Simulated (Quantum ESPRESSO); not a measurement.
Output of a Quantum ESPRESSO run (abridged):

```
     file Sr.pz-spn-kjpaw_psl.1.0.0.UPF: wavefunction(s)  4P renormalized
     file Zn.pz-dn-kjpaw_psl.1.0.0.UPF: wavefunction(s)  4S 3D renormalized
     Message from routine setup:
     using ibrav=0 with symmetry is DISCOURAGED, use correct ibrav instead
     G-vector sticks info
     --------------------
     sticks:   dense  smooth     PW     G-vecs:    dense   smooth      PW
     Sum        3455    1963    581               249209   107617   17439

     bravais-lattice index     =            0
     lattice parameter (alat)  =      15.8418  a.u.
     unit-cell volume          =    2254.1735 (a.u.)^3
     number of atoms/cell      =           14
     number of atomic types    =            3
     number of electrons       =       118.00
     number of Kohn-Sham states=           71
     kinetic-energy cutoff     =      50.0000  Ry
     charge density cutoff     =     350.0000  Ry
     scf convergence threshold =      1.0E-10
     mixing beta               =       0.7000
     number of iterations used =            8  plain     mixing
     Exchange-correlation= SLA  PZ   NOGX NOGC
                           (   1   1   0   0   0   0   0)

     crystal axes: (cart. coord. in units of alat)
               a(1) = (   0.966941  -0.255000   0.000000 )
               a(2) = (   0.966941   0.255000   0.000000 )
               a(3) = (  -0.843675   0.000000   1.149743 )

     reciprocal axes: (cart. coord. in units 2 pi/alat)
               b(1) = (  0.517095 -1.960784  0.379441 )
               b(2) = (  0.517095  1.960784  0.379441 )
               b(3) = ( -0.000000  0.000000  0.869760 )

     ./Sr.pz-spn-kjpaw_psl.1.0.0.UPF
     Pseudo is Projector augmented-wave + core cor, Zval = 10.0
     Shape of augmentation charge: PSQ
     Using radial grid of 1221 points,  6 beta functions with:
     Q(r) pseudized with 0 coefficients

     ./Zn.pz-dn-kjpaw_psl.1.0.0.UPF
   [... lines left out ...]
         7        Zn     tau(   7) = (   0.5010477   0.0000000   0.4011453  )
         8        Zn     tau(   8) = (   0.5891599   0.0000000   0.7485977  )
         9        As     tau(   9) = (   0.0401890   0.0000000   0.1433385  )
        10        As     tau(  10) = (   1.0500185   0.0000000   1.0064046  )
        11        As     tau(  11) = (  -0.3787939   0.0000000   0.9166441  )
        12        As     tau(  12) = (   1.4690015   0.0000000   0.2330989  )
        13        As     tau(  13) = (   0.2955134   0.0000000   0.6229998  )
        14        As     tau(  14) = (   0.7946941   0.0000000   0.5267433  )

     number of k points=    18  Marzari-Vanderbilt smearing, width (Ry)=  0.0037
                       cart. coord. in units 2pi/alat
        k(    1) = (   0.0000000   0.0000000   0.0000000), wk =   0.0400000
        k(    2) = (   0.0000000   0.0000000  -0.4348798), wk =   0.0400000
        k(    3) = (   0.1034189   0.3921569   0.0758882), wk =   0.1600000
   [... 15 lines left out ...]

     Dense  grid:   249209 G-vectors     FFT dimensions: (  96,  96, 135)

     Smooth grid:   107617 G-vectors     FFT dimensions: (  72,  72, 108)

     Initial potential from superposition of free atoms

     starting charge     117.9625, renormalised to     118.0000
     Self-consistent Calculation

     iteration #  1     ecut=    50.00 Ry     beta= 0.70
     Davidson diagonalization with overlap
     ethr =  1.00E-02,  avg # of iterations =  6.4

     Threshold (ethr) on eigenvalues was too large:
     Diagonalizing with lowered threshold

     Davidson diagonalization with overlap
     ethr =  2.79E-04,  avg # of iterations =  5.7

     total energy              =   -2984.25922811 Ry
     estimated scf accuracy    <       0.28136417 Ry

     iteration #  2     ecut=    50.00 Ry     beta= 0.70
     Davidson diagonalization with overlap
     ethr =  2.38E-04,  avg # of iterations =  5.2

     total energy              =   -2984.29691389 Ry
     estimated scf accuracy    <       0.12713602 Ry

     iteration #  3     ecut=    50.00 Ry     beta= 0.70
     Davidson diagonalization with overlap
     ethr =  1.08E-04,  avg # of iterations =  7.3

     WARNING: integrated charge=   118.00063832, expected=   118.00000000

     total energy              =   -2984.31453838 Ry
     estimated scf accuracy    <       0.14390297 Ry

   [... 9 blocks of this kind left out ...]

     iteration # 13     ecut=    50.00 Ry     beta= 0.70
     Davidson diagonalization with overlap
     ethr =  1.99E-12,  avg # of iterations =  2.0

     total energy              =   -2984.34020924 Ry
     estimated scf accuracy    <          2.0E-10 Ry

     iteration # 14     ecut=    50.00 Ry     beta= 0.70
     Davidson diagonalization with overlap
     ethr =  1.71E-13,  avg # of iterations =  3.6
     End of self-consistent calculation

          k = 0.0000 0.0000 0.0000 ( 13435 PWs)   bands (ev):

   -27.4191 -27.4135 -27.3458 -27.3389  -9.6792  -9.6519  -9.6032  -9.5184
    -9.4677  -9.4513  -9.4509  -9.4508  -9.4391  -9.4290  -9.4004  -9.3702
    -4.1444  -3.5616  -3.2950  -2.8455  -2.6990  -1.6579   0.2724   0.3102
     0.3379   0.3727   0.3847   0.3969   0.4057   0.4328   0.4404   0.5177
     0.5191   0.5248   0.5921   0.6018   0.6225   0.6965   0.7007   0.7026
     0.7133   0.7349   2.7519   3.1112   3.1442   3.9982   4.2156   5.0268
     5.3741   5.9042   5.9525   6.0507   6.3971   6.5633   6.6499   6.7169
     7.1413   7.4516   7.4811   8.3987   8.7486   8.9152   9.0230   9.2893
     9.7375   9.8798   9.9810  10.3133  10.5697  10.6247  10.9799

          k = 0.0000 0.0000-0.4349 ( 13426 PWs)   bands (ev):

   -27.4191 -27.4136 -27.3461 -27.3386  -9.6830  -9.6555  -9.5825  -9.4985
    -9.4944  -9.4565  -9.4512  -9.4476  -9.4361  -9.4242  -9.4031  -9.3812
    -3.9488  -3.8346  -3.2715  -2.8664  -2.6497  -1.6089   0.2713   0.3109
     0.3379   0.3722   0.3840   0.3878   0.3974   0.4279   0.5093   0.5168
     0.5172   0.5293   0.5925   0.5940   0.6260   0.6668   0.7027   0.7134
     0.7149   0.7217   2.6930   2.9461   3.0304   4.1888   4.5393   5.2427
     5.3861   5.5929   5.9305   6.0531   6.1785   6.5478   6.6355   6.7670
     6.9728   7.4296   7.9173   8.1890   8.4529   8.7539   9.0390   9.5375
     9.6621   9.9240  10.3157  10.5653  10.7740  11.0282  11.1970

   [... 16 blocks of this kind left out ...]

     the Fermi energy is     7.9551 ev

!    total energy              =   -2984.34020924 Ry
     estimated scf accuracy    <          4.1E-11 Ry
     smearing contrib. (-TS)   =      -0.00006389 Ry
     internal energy E=F+TS    =   -2984.34014535 Ry

     The total energy is F=E-TS. E is the sum of the following terms:
     one-electron contribution =    -444.95016569 Ry
     hartree contribution      =     315.74353991 Ry
     xc contribution           =    -328.11457418 Ry
     ewald contribution        =    -527.48803291 Ry
     one-center paw contrib.   =   -1999.53091248 Ry

   [... lines left out ...]
     atom    2 type  1   force =     0.00011369    0.00000000    0.00188018
     atom    3 type  1   force =     0.00239599    0.00000000    0.00577052
     atom    4 type  1   force =    -0.00239599    0.00000000   -0.00577052
     atom    5 type  2   force =     0.00138860    0.00000000   -0.00220480
     atom    6 type  2   force =    -0.00138860    0.00000000    0.00220480
     atom    7 type  2   force =     0.00079990    0.00000000    0.00113555
     atom    8 type  2   force =    -0.00079990    0.00000000   -0.00113555
     atom    9 type  3   force =    -0.00259798    0.00000000    0.00371410
     atom   10 type  3   force =     0.00259798    0.00000000   -0.00371410
     atom   11 type  3   force =    -0.00341670    0.00000000   -0.00739935
     atom   12 type  3   force =     0.00341670    0.00000000    0.00739935
     atom   13 type  3   force =     0.00735105    0.00000000    0.00168454
     atom   14 type  3   force =    -0.00735105    0.00000000   -0.00168454

     Total force =     0.019756     Total SCF correction =     0.000024

          total   stress  (Ry/bohr**3)                   (kbar)     P=      -37.71
  -0.00025429   0.00000000   0.00000264          -37.41        0.00        0.39
   0.00000000  -0.00025666   0.00000000            0.00      -37.76        0.00
   0.00000264  -0.00000000  -0.00025803            0.39       -0.00      -37.96

   JOB DONE.
```

Question: What input produced this log?

Answer: Other spellings and defaults could give the same log, and not every line can be read from it. The input that was run (DFT, LDA (PZ), plane waves, PSlibrary PAW (LDA) pseudopotentials):

```fortran
&CONTROL
   calculation = 'scf'
   prefix = 'scf'
   outdir = './tmp/'
   pseudo_dir = './'
   tprnfor = .true.
   tstress = .true.
/
&SYSTEM
   ibrav = 0
   nat = 14
   ntyp = 3
   ecutwfc = 50
   ecutrho = 350
   occupations = 'smearing'
   smearing = 'marzari-vanderbilt'
   degauss = 0.0036749
/
&ELECTRONS
   conv_thr = 1.0d-10
   mixing_beta = 0.7
/
ATOMIC_SPECIES
Sr    87.6200  Sr.pz-spn-kjpaw_psl.1.0.0.UPF
Zn    65.3800  Zn.pz-dn-kjpaw_psl.1.0.0.UPF
As    74.9216  As.pz-n-kjpaw_psl.1.0.0.UPF
CELL_PARAMETERS {angstrom}
   8.1060000000    -2.1377000000     0.0000000000
   8.1060000000     2.1377000000     0.0000000000
  -7.0726400000     0.0000000000     9.6384540000
ATOMIC_POSITIONS {crystal}
Sr    0.2669400000    0.2669400000    0.6640900000
Sr    0.7330600000    0.7330600000    0.3359100000
Sr    0.3924800000    0.3924800000    0.0482100000
Sr    0.6075200000    0.6075200000    0.9517900000
Zn    0.0380200000    0.0380200000    0.3143200000
Zn    0.9619800000    0.9619800000    0.6856800000
Zn    0.4113000000    0.4113000000    0.3489000000
Zn    0.5887000000    0.5887000000    0.6511000000
As    0.0751700000    0.0751700000    0.1246700000
As    0.9248300000    0.9248300000    0.8753300000
As    0.1519400000    0.1519400000    0.7972600000
As    0.8480600000    0.8480600000    0.2027400000
As    0.3892000000    0.3892000000    0.5418600000
As    0.6108000000    0.6108000000    0.4581400000
K_POINTS {automatic}
5 5 2  0 0 0
```

The starting cell comes from a database of published, mostly measured structures (it also holds non-ambient and calculated ones), without a prior relaxation at this level. With a pressure of about -4 GPa the cell is away from its equilibrium volume at this level. The run gives no clean gap (levels at the Fermi energy touch, overlap or are partly filled at this smearing), which alone does not show that the compound is a metal.
